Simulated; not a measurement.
A stack in vacuum: 2 layers of AlN-ML, started at parallel, no shift (facing Al atop Al and N atop N, which symmetry holds and which is mostly a maximum against sliding; AlN-ML a predicted or substrate-bound sheet, here free).

Levels used, each named beside its values: PBE+D3(BJ) (plane waves to 420 eV, PAW); PBE (plane waves to 420 eV, PAW); r2SCAN (plane waves to 500 eV, PAW); HSE06 (plane waves to 420 eV, PAW). Geometries and values that name no level are of the first. No spin–orbit coupling; PBE gaps are too small against experiment. Its k-point mesh 12×12×1, Fermi–Dirac width 0.01 eV. HSE06 ran on meshes of its own (9×9×1); its edges and gaps are taken over the mesh and over extra points off it, mostly where PBE has its edges. A dipole correction is on.

**Question.** Predict its spacing, binding and gap.

**Answer.** 
| Quantity | Value |
|---|---|
| gap between facing atomic planes | 3.92 Å |
| step of the vacuum level across the stack (top less bottom) | 0.00 eV |
| interaction energy of the frozen layers | -12.5 meV/Å² |
| interaction energy without the D3 term at this geometry | +2.8 meV/Å² |
| interaction energy at r2SCAN, without a dispersion term, at this geometry | -2.3 meV/Å² |
| r2SCAN gap over the mesh and listed points off it | 2.75 eV |
| spacing and interaction energy when relaxed at plain PBE (a flat surface, so the spacing is loose) | 4.9 Å and -0.3 meV/Å² |
| PBE gap over the mesh and listed points off it | 2.32 eV, indirect (lowest direct gap 3.20 eV) |
| valence and conduction edges under the vacuum level of the lower face | 5.19 and 2.87 eV |
| HSE06 gap at the same geometry | 3.42 eV |
